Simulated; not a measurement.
Base system: PbSe in the rock salt structure (space group Fm-3m, No. 225).

```xyz
2
Lattice="0.0000 3.1089 3.1089 3.1089 0.0000 3.1089 3.1089 3.1089 0.0000" Properties=species:S:1:pos:R:3 pbc="T T T"
Pb     0.0000     0.0000     0.0000
Se     3.1089     3.1089     3.1089
```

Cartesian axes are those of the cell as printed.

Calculations: plane-wave PAW DFT at the PBE level (unnamed code 420 eV), no spin-orbit coupling.

Strains are applied to the cell and any free atomic positions relax.

One change was made to it. Results:

The hole mass goes from 0.18 mₑ along k, 0.11 mₑ across (at L) to 0.18 mₑ along k, 0.12 mₑ across (at L); the energy is nearly the same; the band gap decreases by 0.05 eV, from 0.43 eV to 0.38 eV.

**Question.** What was done to the base?
A) tensor shear ε_xy = +0.57 %
B) tensor shear ε_xy = +1.43 %
C) tensor shear ε_xy = +1.14 %
D) tensor shear ε_xy = +2.00 %

**Answer.** A, tensor shear ε_xy = +0.57 %. For comparison, the band gap in the other runs: tensor shear ε_xy = +1.43 % gives 0.31 eV; tensor shear ε_xy = +2.00 % gives 0.25 eV; tensor shear ε_xy = +1.14 % gives 0.33 eV.

With Pb present, leaving out spin-orbit coupling can change the band edges. Masses are band curvatures over ±0.01 Å⁻¹ around the edge. Along k means along the line from Γ to the band edge. No phonon test of stability was made. The zero or small gap of PbSe under tensor shear ε_xy = +2.00 % can change with the level of theory.
